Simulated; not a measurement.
The parent structure is ZnInGaO$_{4}$ (space group R3m, No. 160; a = 3.315 Å, c = 25.754 Å (hexagonal axes)).

The change: full substitution O → S; the structure is relaxed again.

Levels (PAW, earlier PAW set): PBEsol (420 eV, spin-orbit coupling left out); r2SCAN (500 eV, spin-orbit coupling left out).

The geometry is relaxed with PBEsol.

```
Quantity           Value
---------------  -------
PBEsol band gap     zero
PBEsol pressure  0.0 GPa
```

What does r2SCAN give at this geometry for the band gap and pressure?

The band gap goes from zero to 0.25 eV; the pressure goes from zero to 1.1 GPa.

Single points use the geometry relaxed with PBEsol. Their cutoffs differ, which shifts pressures a little. No phonon test of stability was made. As relaxed here, ZnInGaS4 is a hypothetical phase, not in the database extracts checked. All final runs are without spin polarisation. ZnInGaS4 changed shape or symmetry markedly on relaxing and may have left the parent's structure type. The zero or small gap of ZnInGaS4 can change with the level of theory.
